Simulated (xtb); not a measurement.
xtb 6.7.1, GFN2-xTB: Si(Cl)(Br)(OEt)2 (CCO[Si](Cl)(Br)OCC), 19 atoms. The geometry is a generated start, not checked to be a minimum at this level.

```yaml
method: GFN2-xTB
"--acc": 1 (default)
"--etemp (K)": 300 (default)
detailed input (--input): "none: ANC optimiser, Lindh (1995) Hessian, microcycle=20, maxdispl=1.0, hlow=0.01 (default)"
basis_functions: 64
valence_electrons: 56
```

```xyz
19

C     -3.3687     0.9382     0.6829
C     -2.0845     0.1643     0.4502
O     -1.3177     0.8299    -0.5283
Si     0.0008     0.3831    -1.3115
Cl    -0.3087    -1.0538    -2.6986
Br     0.5853     2.2624    -2.2565
O      1.1167    -0.0857    -0.2526
C      2.4363    -0.5522    -0.4283
C      2.9766    -1.0176     0.9124
H     -3.9501     0.9787    -0.2336
H     -3.9564     0.4527     1.4579
H     -3.1393     1.9546     0.9906
H     -1.4905     0.1027     1.3680
H     -2.3065    -0.8538     0.1112
H      3.0477     0.2627    -0.8307
H      2.4362    -1.3739    -1.1524
H      3.9949    -1.3743     0.7927
H      2.9674    -0.1948     1.6221
H      2.3607    -1.8231     1.3046
```

The structure is relaxed from this start with --opt LEVEL for the levels crude, sloppy, loose, lax, normal, tight, vtight, extreme, once each. Up to the end of the extreme run atoms move by at most 0.49 Å along an axis.

Question: What is the loosest level that ends within 5 meV of the extreme run, and how many cycles does it take?

Answer: lax: 12 cycles against 52, ending 3.0 meV above.

| level | cycles | energy above the extreme run (meV) | gradient norm (eV/Å) |
|---|---|---|---|
| crude | 1 | 12 | 0.16 |
| sloppy | 1 | 12 | 0.16 |
| loose | 1 | 12 | 0.16 |
| lax | 12 | 3.0 | 0.084 |
| normal | 21 | 1.1 | 0.043 |
| tight | 36 | 0.13 | 0.014 |
| vtight | 44 | 0.022 | 0.0035 |
| extreme | 52 | — | 0.0018 |
